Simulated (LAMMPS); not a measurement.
System: 360 Pd atoms arriving one at a time, 3 ps apart with 0.2 eV each, on 1079 Å² of the (001) face of Au (fcc) held at 530 K.

Method: classical MD, pair style eam, the elements' _u3.eam files (universal-3 set of Foiles, Baskes and Daw); code LAMMPS.

Predict the rms roughness (from the tops of 6 x 6 columns), the share of arrivals that ended in the old top layer of Au or deeper, the share of arrivals that stuck, the mean height of the film.

rms roughness: 0.79 Å; share of arrivals that ended in the old top layer of Au or deeper: 22 of 360, all in the top layer itself; share of arrivals that stuck: 360 of 360; mean height of the film: 5.4 Å.

Caution: growth rates of MD are many orders above those of real deposition.
